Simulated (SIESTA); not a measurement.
Checking a run of SIESTA on GaSe (P-6m2, 8 atoms in the cell). The aim is a self-consistent single point with DFT, GGA PBEsol, numerical atomic orbitals TZP, PseudoDojo PBEsol standard norm-conserving potentials (rewritten from UPF to PSML).

Cell that was meant: a = 3.7430 Å, b = 3.7430 Å, c = 15.9190 Å, α = 90.00°, β = 90.00°, γ = 120.00°.

Part of the input:

```
# files in the folder: Se.psml Ga.psml (PseudoDojo PBEsol standard)
SystemName  gase
SystemLabel gase

NumberOfAtoms                7
NumberOfSpecies              2
%block ChemicalSpeciesLabel
  1 34 Se
```

Log, with long lists cut:

```
reinit: Reading from file input.fdf

reinit: System Name: gase
reinit: System Label: gase

   [... lines left out ...]
       -1.871500    3.241533    0.000000
        0.000000    0.000000   15.919000

outcell: Cell vector modules (Ang)   :    3.743000    3.743000   15.919000
outcell: Cell angles (23,13,12) (deg):     90.0000     90.0000    120.0000
outcell: Cell volume (Ang**3)        :    193.1462
new_DM -- step:     1
Initializing Density Matrix...

Attempting to read DM from file... Failed...
DM filled with atomic data:

InitMesh: MESH = 40 x 40 x 180 = 288000
InitMesh: Mesh cutoff (required, used) =   350.000   353.358 Ry

stepf: Fermi-Dirac step function
        iscf     Eharris(eV)        E_KS(eV)     FreeEng(eV)     dDmax    Ef(eV) dHmax(eV)
   scf:    1   -18191.745492   -18189.930697   -18190.007052  1.553733 -3.917294  5.303009
   scf:    2   -18190.783958   -18190.401014   -18190.479782  0.036857 -3.948601  3.850448
   scf:    3   -18190.957579   -18190.720956   -18190.802268  0.057241 -4.000809  2.232942
   scf:    4   -18190.947286   -18190.843549   -18190.927405  0.053855 -4.077817  1.449761
   scf:    5   -18190.969636   -18190.914650   -18191.002628  0.069190 -4.196741  0.358426
   [... 8 lines left out ...]
   scf:   14   -18190.921197   -18190.921195   -18191.009924  0.000089 -4.203181  0.001913
   scf:   15   -18190.921218   -18190.921207   -18191.009925  0.000162 -4.202824  0.001357
   scf:   16   -18190.921211   -18190.921209   -18191.009925  0.000011 -4.202802  0.001070
   scf:   17   -18190.921218   -18190.921213   -18191.009925  0.000036 -4.202773  0.000240
SCF Convergence by DM+H criterion
max |DM_out - DM_in|         :     0.0000355759
max |H_out - H_in|      (eV) :     0.0002396672
SCF cycle converged after 17 iterations

Using DM_out to compute the final energy and forces

siesta: E_KS(eV) =           -18190.9212

siesta: E_KS - E_eggbox =    -18190.9212

siesta: Atomic forces (eV/Ang):
     1    0.000200   -0.000115    0.266841
     2    0.000200   -0.000115   -0.328266
     3   -0.000185    0.000107   -0.642833
     4   -0.000004    0.000002    1.171857
     5   -0.000199    0.000115    0.177897
     6   -0.000198    0.000114   -0.132429
     7    0.000190   -0.000110   -0.509582
   Tot    0.000003   -0.000002    0.003486
   Max    1.171857
   Res    0.329090    sqrt( Sum f_i^2 / 3N )
   [... lines left out ...]
siesta: FreeEng =    -18191.009925
   [... lines left out ...]
siesta:     0.000247    0.000947   -0.000001
siesta:     0.000001   -0.000001   -0.016568

siesta: Cell volume =        193.146151 Ang**3

siesta: Pressure (static):
siesta:                Solid            Molecule  Units
siesta:           0.00005431          0.00009246  Ry/Bohr**3
siesta:           0.00498619          0.00848947  eV/Ang**3
siesta:           7.98875221         13.60162283  kBar
```

Task: Is anything amiss in this input, and did it matter?

Result: The run is not sound. The fault is an atom count that does not match the list of atoms. The program trusts the stated count: too many runs off the end of the list, too few can drop atoms without a word. To fix it, make the count match the list. The run converged in 17 iterations without an error; against the sound input the pressure goes from 1.76 to 0.80 GPa, the largest force goes from 0.299 to 1.172 eV/Å and the gap on the mesh goes from 0.890 to 0.251 eV.

The sound input it was made from differs as follows (other fixes are possible):
```diff
-SystemName  gase
+SystemName  GaSe
-NumberOfAtoms                7
+NumberOfAtoms                8
```

With that input, the run converged in 11 iterations: free energy E − TS -21488.1073 eV; top of the valence band (on the code's own zero) -3.97 eV; gap on the k-point mesh 0.89 eV; pressure 1.76 GPa; largest force (vector length) 0.299 eV/Å (DFT, GGA PBEsol, numerical atomic orbitals TZP, PseudoDojo PBEsol standard norm-conserving potentials (rewritten from UPF to PSML)).

On the sound input: the starting cell comes from a database of published, mostly measured structures (it also holds non-ambient and calculated ones), without a prior relaxation at this level. Values carry the incompleteness of an atom-centred basis.
